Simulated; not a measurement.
# Input and output of a self-consistent single point for ZnInGaO₄ (P1, 7 atoms in the cell) (unnamed code)

Computed with PBE, PAW files (plane waves; the unnamed code).

Input:

Unnamed-code input:
```yaml
# ZnInGaO4
crystal:
  lattice:
    - [1.647500, 0.951185, 8.690000]
    - [-1.647500, 0.951185, 8.690000]
    - [0.000000, -1.902369, 8.690000]
  atoms:
    - { symbol: In, position: [0.001021, 0.002836, -0.002609] }
    - { symbol: Ga, position: [0.783543, 0.789510, 0.776423] }
    - { symbol: Zn, position: [0.214330, 0.217269, 0.218784] }
    - { symbol: O, position: [0.871710, 0.876106, 0.871414] }
    - { symbol: O, position: [0.129632, 0.115032, 0.139339] }
    - { symbol: O, position: [0.708531, 0.702880, 0.705933] }
    - { symbol: O, position: [0.291234, 0.296369, 0.290717] }
kpoints:
  mp_grid: { grid: [6, 6, 6] }
hamiltonian:
  xc: pbe
  pseudopotentials: { paw: { folder: ./paw }, kind: paw }
scf:
  occupations: { method: methfessel_paxton, width: 0.0073 Ry }
output:
  forces: true
  eigenvalues: true
  stress: true
```

The program printed (abridged):

```
WARN basis.ecutwfc = 420 eV, the default
basis.fft_grid_basis auto: the FFT boxes are laid along the combinations [[1, 0, -1], [0, 1, -1], [0, 0, 1]] of the cell's own vectors, 3.295, 3.295 and 8.896 …
Pseudopotentials: kind: paw
Pseudopotential: In, paw, valence charge 13
Pseudopotential: Ga, paw, valence charge 13
Pseudopotential: Zn, paw, valence charge 12
Pseudopotential: O, paw, valence charge 6
Crystal: 7 atoms, lattice volume = 81.707 Å³
Basis set: ecut = 420 eV, 1631 PW (Γ), FFT grids on a1−a3, a2−a3, a3, exchange–correlation on 48×48×120 points (8 copies of the dense FFT grid, shifted against one another)
Bands: 38, of which v1, the nominal top of the filled ones, is band 31 counted from 1 (30 counted from 0)
Symmetry: 1 space group operations
Space group: P1 (ITA 1), of the structure as read, at distance tolerance 4.3e-5 Å
k-points: 112 of 216 (time reversal used)
Initial density: superposition of atomic densities (chi_scale 0.1, normalization cell, long waves kept (reshape's long-wave potential 0.11 eV rms))
Initial wavefunctions: pseudopotential atomic-orbital guess
Eigensolver: davidson
Functional: x = pbe(κ = 0.804, μ = 0.2195149727645171), c = pbe(β = 0.06672455060314922)
SCF iter   1: F=—  HF=-14972.077832 eV  |F-HF|=—  |Δ(HF+E_count)|=         —  Δρ=1.00e-1  dr2=5.73e0  ethr=3.10e-3  ⟨swp⟩=5.6  Hψ=17433  notcnv=0  defer=3
all-band conjugate gradients solve this SCF's bands
preconditioner: auto → Resta (q_TF=auto, 2.606 Å⁻¹)
SCF iter   2: F=—  HF=-14970.787856 eV  |F-HF|=—  |Δ(HF+E_count)|=    1.29e0  S|Δr|=    0.00e0  Δρ=3.98e-2  dr2=1.32e0  ethr=3.10e-3  ⟨swp⟩=2.3  Hψ=8732  notcnv=0  defer=257
SCF iter   3: F=—  HF=-14970.449875 eV  |F-HF|=—  |Δ(HF+E_count)|=   3.38e-1  S|Δr|=    0.00e0  Δρ=1.90e-2  dr2=3.04e-1  ethr=2.13e-3  ⟨swp⟩=2.0  Hψ=7374  notcnv=0  defer=252
SCF iter   4: F=—  HF=-14970.376714 eV  |F-HF|=—  |Δ(HF+E_count)|=   7.32e-2  S|Δr|=    0.00e0  Δρ=8.65e-3  dr2=3.49e-2  ethr=4.90e-4  ⟨swp⟩=2.8  Hψ=6347  notcnv=0  defer=252
SCF iter   5: F=—  HF=-14970.387516 eV  |F-HF|=—  |Δ(HF+E_count)|=   1.08e-2  S|Δr|=    0.00e0  Δρ=3.09e-3  dr2=9.50e-3  ethr=5.63e-5  ⟨swp⟩=2.0  Hψ=8525  notcnv=0  defer=247
SCF iter   6: F=—  HF=-14970.385345 eV  |F-HF|=—  |Δ(HF+E_count)|=   2.17e-3  S|Δr|=    0.00e0  Δρ=1.31e-3  dr2=1.47e-3  ethr=1.53e-5  ⟨swp⟩=2.8  Hψ=8152  notcnv=0  defer=247
SCF iter   7: F=—  HF=-14970.385504 eV  |F-HF|=—  |Δ(HF+E_count)|=   1.59e-4  S|Δr|=    0.00e0  Δρ=6.74e-4  dr2=2.88e-4  ethr=2.37e-6  ⟨swp⟩=2.7  Hψ=6764  notcnv=0  defer=247
SCF iter   8: F=—  HF=-14970.385761 eV  |F-HF|=—  |Δ(HF+E_count)|=   2.57e-4  S|Δr|=    0.00e0  Δρ=1.50e-4  dr2=1.61e-5  ethr=4.64e-7  ⟨swp⟩=2.0  Hψ=6924  notcnv=0  defer=247
SCF iter   9: F=—  HF=-14970.385674 eV  |F-HF|=—  |Δ(HF+E_count)|=   8.71e-5  S|Δr|=    0.00e0  Δρ=4.96e-5  dr2=2.08e-6  ethr=2.60e-8  ⟨swp⟩=2.0  Hψ=7323  notcnv=0  defer=246
SCF iter  10: F=—  HF=-14970.385676 eV  |F-HF|=—  |Δ(HF+E_count)|=   2.09e-6  S|Δr|=    0.00e0  Δρ=1.09e-5  dr2=1.16e-7  ethr=3.36e-9  ⟨swp⟩=2.0  Hψ=6190  notcnv=0  defer=246
SCF iter  11: F=-14970.385676 eV  HF=-14970.385676 eV  |F-HF|=1.23e-8  |Δ(HF+E_count)|=   1.06e-7  S|Δr|=    0.00e0  Δρ=5.61e-6  dr2=1.76e-8  ethr=1.61e-10  ⟨swp⟩=11.1  Hψ=19886  notcnv=0
SCF 1 converged in 11 iterations: F = -14970.385676 eV  dr2 = 1.76e-8
SCF converged after 11 iterations
Stability not checked (fill_not_monotonic)
Free energy (F): -14970.385676 eV
Harris-Foulkes:  -14970.385676 eV  (|F-HF|=1.23e-8)
Internal energy: -14970.384739 eV  (E = F + TS)
E sigma→0 (E₀):  -14970.385442 eV
Entropy (-TS):   -0.000936 eV (-0.134 meV/atom)
Fermi energy:    9.611757 eV
Step filling:    the computed levels leave a gap of 0.0005 eV = 0.0 smearing widths
--- Per-component energies (eV) ---
  E_band       = 22.095230
  E_kinetic    = 1156.393727
  E_local      = -5388.624480  (includes V_loc(G=0)·N_el)
  E_nonlocal   = 1278.064403
  E_hartree    = 2418.916270
  E_xc         = -567.898853
  E_vxc        = -558.587998  (∫ρ·V_xc dr)
  E_paw        = -8765.639026  (= ΣΔE_a)
  E_vpaw       = -1302.979583  (= ΣTr[D̂ρ^β])
  E_aug_tail   = 0.002508  (compensation charges beyond the density's cutoff)
  E_ewald      = -5101.599287
  E_smearing   = -0.000936  (= −TS)
  E_closure    = -0.000000  (closes the sum)
  Σ components = -14970.385676   (vs F -14970.385676, Δ=0.00e0)
--- Forces (eV/Å), atoms counted from 1 ---
  atom   1  In     0.05706534    -0.08023111    -2.05087846
  atom   2  Ga     0.32606058    -0.66132905     0.61418130
  atom   3  Zn    -0.02643496     0.12193279     0.69043929
  atom   4  O      0.05621158    -0.14916366    -1.98074750
  atom   5  O     -0.34842779     0.69491326    -1.15567921
  atom   6  O     -0.10652352     0.06232564     2.80093561
  atom   7  O      0.04204828     0.01155328     1.08176619
  max |Σ_I F_I| component: 1.72e-5 eV/Å
--- Stress (GPa, compression-positive) ---
       10.194183       0.517265      -0.347164
        0.517265      12.688562       0.494816
       -0.347164       0.494816       2.925036
  P = ⅓ Tr σ = 8.6026 GPa (86.026 kbar)
  The stress holds the Pulay correction. Without it, at fixed plane waves, as pw.x and ABINIT print it: P = 8.1876 GPa
--- Band table (eV; the first three rows and the last of 112) ---
  k-point 0: bands = ["-11.0510", "-9.8795", "-8.2740", "-7.7994", "-5.9867", "-5.9573", "-5.5909", "-5.5699", "-5.2395", "-4.1784", "-4.1706", "-4.0009", "-3.7437", "-3.7414", "2.9024", "3.8105", "3.8347", "3.8903", "4.8387", "5.0503", "5.2863", [...]
  k-point 1: bands = ["-10.9106", "-9.7631", "-8.2465", "-7.8046", "-5.9403", "-5.8970", "-5.6017", "-5.5896", "-5.2519", "-4.0883", "-3.9849", "-3.9260", "-3.7467", "-3.6707", "2.7659", "3.5579", "3.7313", "3.9755", "4.0640", "4.8066", "5.1534", [...]
  k-point 2: bands = ["-10.6231", "-9.5885", "-8.1757", "-7.7001", "-5.7923", "-5.7574", "-5.6419", "-5.5990", "-5.2518", "-4.0239", "-3.9912", "-3.7784", "-3.6598", "-3.1556", "1.4491", "3.2759", "3.6815", "4.0366", "4.0792", "4.5092", "4.5692", [...]
  k-point 111: bands = ["-11.0468", "-9.8898", "-8.2966", "-7.7567", "-5.9867", "-5.9573", "-5.5909", "-5.5699", "-5.2651", "-4.1784", "-4.1706", "-3.9891", "-3.7437", "-3.7414", "2.7429", "3.8103", "3.8345", "4.4165", "4.8508", "4.8576", "5.0680", [...]
```

The run converged in 11 iterations.

The starting cell was generated: these elements placed on a structure prototype, without a prior relaxation; it need not be a known phase or ordering of this composition. Its atoms were displaced at random from the sites of space group no. 160. With a pressure of about 9 GPa the cell is away from its equilibrium volume at this level. Forces in this geometry exceed 1 eV/Å. The unnamed code's pressure includes its estimate of the finite-basis (Pulay) stress. The run gives no clean gap (levels at the Fermi energy touch, overlap or are partly filled at this smearing), which alone does not show that the compound is a metal.

Cost on one core of a shared machine: roughly 60 s.
